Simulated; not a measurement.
MgTe: band gap against strain

MgTe (zinc blende, F-43m, 34.477 Å³/atom at rest, cube axes along x, y and z) under a strain ε along a cube axis (axis z), the other axes held. PBE in a plane-wave DFT program (PAW, default set), 420 eV, 9×9×9 Γ-centred mesh, Fermi-Dirac smearing 0.05 eV; ions are relaxed within the symmetry of each cell. Gaps are the smallest over the k-mesh and a band path, without spin-orbit coupling; in all rows the valence edge lies at Γ and the conduction edge at Γ.

Here s stands for strain and Eg for gap.

| strain (%) | gap (eV) |
|---|---|
| 0.00 | 2.328 |
| 0.50 | 2.302 |
| 1.00 | 2.275 |
| 1.50 | 2.249 |
| 3.00 | ? |

The 4 complete rows are fitted with a straight line, Eg against s. Means: s 0.75000, Eg 2.2885. About the means, the sum of products is -0.066000 and the sum of squares of s is 1.2500; the slope is their ratio. Least squares gives Eg = 2.3281 - 0.05280·s. Residuals (row less fit): -0.0001, 0.0003, -0.0003, 0.0001; standard error 0.0003 (degrees of freedom: 2). Over these rows the gap moves by -5.3 ± 0.03 eV per unit strain.

Question: Predict the withheld Eg at s = 3.00 from the fit, and compare with the calculation.

Answer: Eg = 2.3281 - 0.05280 × 3.0 = 2.1697 eV. The calculation gives 2.168 eV, 0.0017 eV below the prediction (1.1 % of the range of Eg in the table). The row lies outside the fitted rows, so this is an extrapolation. The fitted rows scatter only by rounding.

MgTe stands in this structure, whereas wurtzite is the usual form. Spin-orbit coupling is left out, which can shift this property for MgTe. Rows are the converged runs of the series near zero and its far end; series whose fitted rows scatter by over a few per cent of the range, as at a crossing or softening among them, aren't shown in this form. Most that stay on the fit to the last digits aren't either.
